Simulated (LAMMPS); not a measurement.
Melts of Cu (fcc) with 50 % of Cu sites Ta cooled to 300 K at several rates.

All values are model results, not measurements: classical MD, pair style eam/alloy, file CuTa.eam.alloy; code LAMMPS.

```json
[
 {"cooling rate (K/s)": "1e+12", "energy above the crystal": "0.004 eV/atom", "state": "glass", "density": "13.7 g/cm³ (one sample)", "coordination number of Cu by Ta": "7.87 (counted to 3.82 Å)", "rough cost": "90 core-minutes"},
 {"cooling rate (K/s)": "1e+13", "energy above the crystal": "0.014 eV/atom", "state": "glass", "density": "13.6 g/cm³ (one sample)", "coordination number of Cu by Ta": "7.82 (counted to 3.86 Å)", "rough cost": "14 core-minutes"},
 {"cooling rate (K/s)": "1e+14", "energy above the crystal": "0.022 eV/atom", "state": "glass", "density": "13.6 g/cm³ (one sample)", "coordination number of Cu by Ta": "7.80 (counted to 3.90 Å)", "rough cost": "8 core-minutes"}
]
```

The crystal is the relaxed starting cell, a hypothetical solid solution with Ta on half of the sites. It was built as fcc, but its box relaxed to the proportions of bcc, so the energies aren't relative to an fcc crystal. Real Cu and Ta hardly mix and separate into fcc Cu and bcc Ta, so these energies don't show how far the glass lies above the stable state.

Costs are rough and include melting and analysis.
